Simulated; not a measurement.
Starting structure for the (11-20) surface of corundum in its 1x1 cell (cut with top plane 3 O, bottom plane 3 O), relaxed from an ideal cut (the real face may reconstruct), outermost plane spacing 0.20 Å in the ideal cut (one of several cuts of this face), with 6 O a cell over the bulk's ratio, from a spin-polarised start.

```xyz
46
Lattice="5.1816 0.0000 0.0000 0.7189 7.0325 0.0000 0.0000 0.0000 27.0000" Properties=species:S:1:pos:R:3 pbc="T T T"
O      2.0873     2.8348     8.2253
O      3.4537     0.6815     8.2253
O      0.5391     5.2744     8.4210
O      3.1299     5.2744     8.9615
O      4.6781     2.8348     9.1572
O      0.8629     0.6815     9.1572
Al     4.5889     4.5561     9.8934
Al     4.2295     1.0399     9.8934
Al     1.6710     5.9926     9.8934
Al     1.3116     2.4764     9.8934
O      5.0375     6.3510    10.6296
O      1.2224     4.1977    10.6296
O      2.7705     1.7581    10.8254
O      0.1797     1.7581    11.3659
O      2.4467     6.3510    11.5616
O      3.8132     4.1977    11.5616
Al     1.6387     1.0399    12.2978
Al     1.9981     4.5561    12.2978
Al     3.9024     2.4764    12.2978
Al     4.2618     5.9926    12.2978
O      2.0873     2.8348    13.0340
O      3.4537     0.6815    13.0340
O      0.5391     5.2744    13.2298
O      3.1299     5.2744    13.7702
O      4.6781     2.8348    13.9660
O      0.8629     0.6815    13.9660
Al     4.5889     4.5561    14.7022
Al     4.2295     1.0399    14.7022
Al     1.6710     5.9926    14.7022
Al     1.3116     2.4764    14.7022
O      5.0375     6.3510    15.4384
O      1.2224     4.1977    15.4384
O      2.7705     1.7581    15.6341
O      0.1797     1.7581    16.1746
O      2.4467     6.3510    16.3704
O      3.8132     4.1977    16.3704
Al     1.6387     1.0399    17.1066
Al     1.9981     4.5561    17.1066
Al     3.9024     2.4764    17.1066
Al     4.2618     5.9926    17.1066
O      2.0873     2.8348    17.8428
O      3.4537     0.6815    17.8428
O      0.5391     5.2744    18.0385
O      3.1299     5.2744    18.5790
O      4.6781     2.8348    18.7747
O      0.8629     0.6815    18.7747
```

Computed with PBE (plane waves to 420 eV, PAW).

Set-up: 46 atoms, Al16O30, 10.5 Å thick at the start; mesh 5x4x1; 0.025 eV smearing; dipole correction on; all atoms relaxed; start symmetry kept, larger cells not searched; spin-polarised from one start with parallel moments (other orders not tried), no spin-orbit, no U.

### Question
Which atoms move most when this structure relaxes, how far, and what energy is gained?

### Answer
the energy falls by 0.68 eV. The run ends with a moment of 12.0 μB a cell, a value that depends on the mesh. Moves over a fifth of the largest (Å, atoms counted from 1):

| atom | Δx | Δy | Δz |
|---|---|---|---|
| O1 | 0.14 | 0.15 | 0.06 |
| O2 | -0.14 | -0.15 | 0.06 |
| O45 | 0.14 | 0.15 | -0.06 |
| O46 | -0.14 | -0.15 | -0.06 |
| O4 | 0.00 | 0.00 | 0.12 |
| O43 | 0.00 | 0.00 | -0.12 |
| O3 | 0.00 | 0.00 | 0.11 |
| O44 | 0.00 | 0.00 | -0.11 |
| O5 | 0.03 | -0.01 | 0.10 |
| O6 | -0.03 | 0.01 | 0.10 |
| O41 | 0.03 | -0.01 | -0.10 |
| O42 | -0.03 | 0.01 | -0.10 |
| Al8 | 0.00 | 0.04 | -0.05 |
| Al10 | 0.00 | -0.04 | -0.05 |
| Al37 | 0.00 | 0.04 | 0.05 |
| Al39 | 0.00 | -0.04 | 0.05 |
| Al7 | -0.01 | -0.03 | -0.05 |
| Al9 | 0.01 | 0.03 | -0.05 |
| Al38 | -0.01 | -0.03 | 0.05 |
| Al40 | 0.01 | 0.03 | 0.05 |
| O14 | 0.00 | 0.00 | 0.04 |
| O33 | 0.00 | 0.00 | -0.04 |

Path of the relaxation:

| step | E − E_final (eV) | largest force component (eV/Å) |
|---|---|---|
| 1 | 0.683 | 1.380 |
| 2 | 0.386 | 1.015 |
| 3 | 0.062 | 0.175 |
| 4 | 0.029 | 0.108 |
| 6 | 0.005 | 0.072 |
| 7 | 0.002 | 0.031 |
| 8 | 0.000 | 0.032 |
| 9 | 0.000 | 0.013 |
